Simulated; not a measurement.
```xyz
40
Lattice="4.5985 -1.5749 5.8777 6.0611 4.6517 -0.1230 -1.5072 6.2376 6.0018" Properties=species:S:1:pos:R:3 pbc="T T T"
Ga     7.7220     7.7749     9.9839
Ga     3.1759     6.2091     3.8962
Ga     3.1199    -0.0271     4.1216
Ga     3.1515     3.1107     3.8796
Ga     6.0346     3.0841     7.6391
Ga     1.4763     1.5682     1.8457
Sc     5.9769     6.2171     7.6966
Ga     5.9634     9.3507     7.9354
Ga     4.6382     4.6315     1.1030
Ga     3.0302     7.7720     7.0574
Ga     3.1555     1.5211     7.0882
Sc     2.7834     4.5985     7.0280
Ga     6.0142     1.5740     4.6661
Sc     4.7316     4.7036    10.7127
Ga     6.0143     4.6383     4.6571
Sc     6.2333     7.7859     4.6947
O      3.5929     3.1084    10.4565
O      5.0366     6.2127     4.4639
O      3.5348     6.2485    10.4191
O      5.0119     3.1098     4.3537
O      4.0894     3.1169     7.3132
O      5.6213     6.1948     1.3570
O      3.9601     6.1911     7.2936
O      5.6060     3.0513     1.3715
O      3.3753     4.6652     2.4964
O      3.3537     1.5668     2.5620
O      8.0150     6.1888     8.4677
O      1.7811     4.6778     8.8095
O      5.7792     7.7753     9.2705
O      5.8842     4.6118     9.0463
O      7.2810     4.6642     3.2622
O      1.2861     3.0943     3.1277
O      6.6518     7.9300     6.6668
O      6.4636     4.6115     6.4495
O      0.4591     6.1892     6.8250
O      6.4621     1.5303     6.4696
O      2.5238     4.6475     5.0173
O      2.6579     1.5823     5.2331
O      2.6055     7.7399     5.2019
O      8.7946     3.0658     5.1897
```

The numbers are results of PBE (plane waves to 420 eV, PAW), not measurements. No spin–orbit coupling; PBE gaps are too small against experiment. Its k-point mesh 3×3×3, Fermi–Dirac width 0.01 eV.

Q: Give the composition and order of this alloy cell, and its volume, bond lengths and gap.

A: A 40-atom cell of (Ga,Sc)2O3 started in the beta-gallia structure, site fractions Ga 0.750, Sc 0.250, short-range order 0.00 in the first shell of the mixed sites (0 is random, a negative value favours unlike neighbours), space group P1 at the end. The cell is hypothetical: Ga and Sc were spread over fourfold and sixfold sites alike, which leaves most Sc on fourfold sites, whereas real Sc favours sixfold ones.
| Property | Result |
|---|---|
| volume per atom | 11.31 Å³ |
| Ga–O bonds | 1.983 Å on average, from 1.845 to 2.242 (62) |
| O–Sc bonds | 2.144 Å on average, from 1.961 to 2.824 (21, loose contacts at the long end counted in) |
| PBE gap over the mesh and a search of the zone | 2.68 eV |
